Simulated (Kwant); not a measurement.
Kwant, Hückel tight-binding model, one pz orbital an atom, one spin, coherent transport at 0 K. Conductance is in e²/h.

System: π system c1ccc2c(c1)c1ccccc1c1ccccc21 between two chain leads. The π system is taken as planar. Atoms are numbered from 0 in the order of the SMILES. Site energies (eV, carbon 0): [0.0, 0.0, 0.0, 0.0, 0.0, 0.0, 0.0, 0.0, 0.0, 0.0, 0.0, 0.0, 0.0, 0.0, 0.0, 0.0, 0.0, 0.0]. Bonds (i, j, β in eV): (0,1,-3) (1,2,-3) (2,3,-3) (3,4,-3) (4,5,-3) (4,6,-3) (6,7,-3) (7,8,-3) (8,9,-3) (9,10,-3) (10,11,-3) (11,12,-3) (12,13,-3) (13,14,-3) (14,15,-3) (15,16,-3) (16,17,-3) (5,0,-3) (11,6,-3) (17,12,-3) (17,3,-3). Leads: chains of hopping −4.5 eV, joined by −0.9 eV to atoms 0 and 14.

Site energies and bond integrals are typed Hückel values.

Sweep values stay those of the base run.

One input was changed, with this effect: transmission at E = 0 0.00071 → 0.00018.

### Question
Which change was it?
(A) contacts moved from atoms [0, 14] to [0, 1]
(B) contacts moved from atoms [0, 14] to [2, 5]
(C) contacts moved from atoms [0, 14] to [2, 7]
(D) contacts moved from atoms [0, 14] to [0, 10]
(E) contacts moved from atoms [0, 14] to [0, 9]
(F) contacts moved from atoms [0, 14] to [0, 13]

### Answer
D, contacts moved from atoms [0, 14] to [0, 10]
